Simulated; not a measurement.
Terminations of the (111) surface of fcc Pd, measured from the surface 'clean 1x1'. Atoms come from or go to: Ag: fcc Ag, Cl: ½ Cl2(g), Cr: bcc Cr, antiferromagnetic, Cu: fcc Cu, In: tetragonal indium, Ir: fcc Ir, Mn: fcc-type Mn, layered antiferromagnet, Nb: bcc Nb, Pd: fcc Pd, Re: hcp Re, Ru: hcp Ru, S: ⅛ S8(g), Ti: hcp Ti. ΔE is the energy of forming the row's surface from that one (negative: more stable at these reservoirs); the vacuum level's shift is aligned on the shared bottom. No zero-point or thermal terms. These are constructed structures in small cells; real faces may alloy, dewet or reconstruct in larger ones, and not all known structures of the face are among them. Slabs of about 11 Å with all that they carry, Fermi-Dirac smearing of 0.1 eV. Bottom of the slabs: a bare face, its two planes held. Relaxed from the named starts with such symmetry as they have, on meshes of like density; energies extrapolated to zero smearing; no spin-orbit coupling, no U. Spin-polarised runs, if any, are marked in brackets, and their order is one that fits the cell; the others ran without spin. A dash marks a value that is undefined for that row (no clear gap, or no work function of a gapped slab) or was not read reliably on its mesh.

Method: PBE (plane waves to 420 eV, PAW).

```json
[
 {"surface": "a layer of Ru in place of the second plane", "atoms added per 1x1": "-1 Pd, +1 Ru", "ΔE per 1x1 (eV)": "___", "shift of the vacuum level (eV)": "-0.50", "work function (eV)": "4.73"},
 {"surface": "a pseudomorphic layer of Nb in the host's stacking", "atoms added per 1x1": "+1 Nb", "ΔE per 1x1 (eV)": "0.20", "shift of the vacuum level (eV)": "-0.28", "work function (eV)": "4.94"},
 {"surface": "a layer of Mn in place of the second plane [spin, 4.6 μB a cell]", "atoms added per 1x1": "+1 Mn, -1 Pd", "ΔE per 1x1 (eV)": "___", "shift of the vacuum level (eV)": "-0.51", "work function (eV)": "4.71"},
 {"surface": "a pseudomorphic layer of Re in the other hollow", "atoms added per 1x1": "+1 Re", "ΔE per 1x1 (eV)": "0.86", "shift of the vacuum level (eV)": "0.32", "work function (eV)": "5.54"},
 {"surface": "a pseudomorphic layer of Cu in the host's stacking", "atoms added per 1x1": "+1 Cu", "ΔE per 1x1 (eV)": "-0.02", "shift of the vacuum level (eV)": "-0.58", "work function (eV)": "4.64"},
 {"surface": "a layer of Ag in place of the third plane", "atoms added per 1x1": "+1 Ag, -1 Pd", "ΔE per 1x1 (eV)": "-0.04", "shift of the vacuum level (eV)": "0.02", "work function (eV)": "5.27"},
 {"surface": "(√3x√3)R30° layer of In, one a cell, on the site that continues the host's stacking", "atoms added per 1x1": "+0.333 In", "ΔE per 1x1 (eV)": "___", "shift of the vacuum level (eV)": "-1.17", "work function (eV)": "4.05"},
 {"surface": "a pseudomorphic layer of Ir in the host's stacking", "atoms added per 1x1": "+1 Ir", "ΔE per 1x1 (eV)": "0.62", "shift of the vacuum level (eV)": "0.44", "work function (eV)": "5.65"},
 {"surface": "a layer of Cr in place of the second plane [spin, 2.2 μB a cell]", "atoms added per 1x1": "+1 Cr, -1 Pd", "ΔE per 1x1 (eV)": "0.13", "shift of the vacuum level (eV)": "-0.68", "work function (eV)": "4.54"},
 {"surface": "(√3x√3)R30° layer of S, one a cell, on the site that continues the host's stacking", "atoms added per 1x1": "+0.333 S", "ΔE per 1x1 (eV)": "-0.60", "shift of the vacuum level (eV)": "0.04", "work function (eV)": "5.25"},
 {"surface": "(√3x√3)R30° layer of Cl, one a cell, on the site that continues the host's stacking", "atoms added per 1x1": "+0.333 Cl", "ΔE per 1x1 (eV)": "-0.53", "shift of the vacuum level (eV)": "0.35", "work function (eV)": "5.56"},
 {"surface": "a layer of Ti in place of the second plane", "atoms added per 1x1": "-1 Pd, +1 Ti", "ΔE per 1x1 (eV)": "___", "shift of the vacuum level (eV)": "-0.87", "work function (eV)": "4.34"}
]
```

**Question.** Fill in the missing entries.

**Answer.** 
- a layer of Ru in place of the second plane, ΔE per 1x1 (eV): 0.36
- a layer of Mn in place of the second plane [spin, 4.6 μB a cell], ΔE per 1x1 (eV): -0.44
- (√3x√3)R30° layer of In, one a cell, on the site that continues the host's stacking, ΔE per 1x1 (eV): -0.39
- a layer of Ti in place of the second plane, ΔE per 1x1 (eV): -1.42
